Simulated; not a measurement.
The parent structure is Be₂C (space group Fm-3m, No. 225; a = 4.3285 Å). Axes: x, y, z lie along the cube axes.

Computed with PBE, PAW, 420 eV (spin-orbit coupling left out).

Modification: tensor shear ε_xy = +1.14 % (engineering shear γ = 0.0228), atoms relaxed at fixed cell.

Problem. Predict the stress tensor and what it implies for the stiffness.

Solution. Stress of the strained cell less that of the base (GPa, compression positive):
```
   0.17   -4.64    0.00
  -4.64    0.17    0.00
   0.00    0.00    0.08
```

Then −Δσ/γ with γ = 2ε = 0.0228 gives relaxed-ion elastic constants: C66 ≈ 203 GPa.

Stability against distortions was not tested.
